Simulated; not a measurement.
The parent structure is SnSe2 in the CdI2 type structure (space group P-3m1, No. 164; layered, stacked along the Cartesian z axis).

```
CELL_PARAMETERS angstrom
      3.82584     0.00000     0.00000
     -1.91292     3.31327     0.00000
      0.00000     0.00000     6.23092
ATOMIC_POSITIONS crystal
  Sn 0.00000 0.00000 0.00000
  Se 0.33333 0.66667 0.25294
  Se 0.66667 0.33333 0.74706
```

Cartesian axes are those of the cell as printed.

All numbers come from an electronic-structure code, r2SCAN+rVV10, PAW, cutoff 500 eV, no SOC.

For the base:

| Quantity | Result |
|---|---|
| Band gap | 0.94 eV |
| Smallest direct gap | 1.49 eV |
| Gap character | indirect, K–Γ (71 % along) → k = (0, -1/2, 1/3) in the run's primitive reciprocal basis |

It is then changed as follows: compressive biaxial strain of 1.91 % in the plane normal to [001], as in epitaxy on a mismatched substrate; the out-of-plane cell vector and the atoms relax.

How does this affect the band gap?

The band gap decreases by 0.084 eV, from 0.94 eV to 0.85 eV.

How does this affect the smallest direct gap?

The smallest direct gap shrinks by 0.03 eV, from 1.49 eV to 1.46 eV.

Estimate the effect on the in-plane stress.

The mean in-plane stress (compression positive) amounts to +2.7 GPa.

Estimate the effect on the gap character.

The gap stays indirect. On the k-points sampled, the valence-band maximum moves from the K–Γ line to a point off the kz = 0 plane. The conduction-band minimum stays on the L–M line, where k = (0, -1/2, 1/3) also lies, and moves closer to L (17 % along from L to M).

Stability against distortions was not tested.
